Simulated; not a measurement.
Relaxation of the outer planes of the (10-10) surface of hexagonal MoN in its 1x1 cell (cut with top plane 2 N, bottom plane 2 N), outermost plane spacing 0.83 Å in the ideal cut.

Computed with PBE (plane waves to 420 eV, PAW).

Set-up: 40 atoms, Mo20N20, 11.6 Å thick at the start; mesh 13x4x1; 0.1 eV smearing; dipole correction on; all atoms relaxed; held to the start's symmetry, so lower structures may exist; no spin, no spin-orbit, no U.

```json
[
 {"plane": "1", "atoms": "2 N", "bulk spacing to the next (Å)": "0.825", "relaxed spacing (Å)": "0.781", "change (%)": "-5.3", "rumpling (Å)": "0.00"},
 {"plane": "2", "atoms": "4 Mo", "bulk spacing to the next (Å)": "0.825", "relaxed spacing (Å)": "0.584", "change (%)": "-29.2", "rumpling (Å)": "0.16"}
]
```
